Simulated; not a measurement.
System: spinel CdAl₂O₄. Method: rVV10 (plane waves, PAW).

Numerical settings: plane-wave cutoff 520 eV, 8×8×8 k mesh, Fermi–Dirac smearing 0.01 eV, scalar-relativistic PAW data made under PBE.

Energies at three volumes about the minimum:

```tsv
V (Å³/atom)	E − E_lowest (meV/atom)
10.678	2.45
10.896	0.00
11.114	2.30
```

Q: Fit a parabola by hand: where is the minimum, what lattice constant follows, and what is the bulk modulus?

A: Slopes: (0.00 − 2.45)/(10.896 − 10.678) = -11.239 and (2.30 − 0.00)/(11.114 − 10.896) = 10.550 meV/Å³. Curvature E″ = 2 × (10.550 − (-11.239))/(11.114 − 10.678) = 99.950 meV/Å⁶. From the middle of the first interval, the slope vanishes at V0 = 10.7870 − (-11.239)/99.950 = 10.899 Å³/atom. B = V0 E″ = 10.899 × 99.950 meV/Å³ × 0.1602 GPa per meV/Å³ = 175 GPa. With 56 atoms in the cube, a = (56 × 10.899)^(1/3) = 8.483 Å. The full Birch–Murnaghan fit to all volumes gives V0 = 10.896 Å³/atom and B0 = 174 GPa.
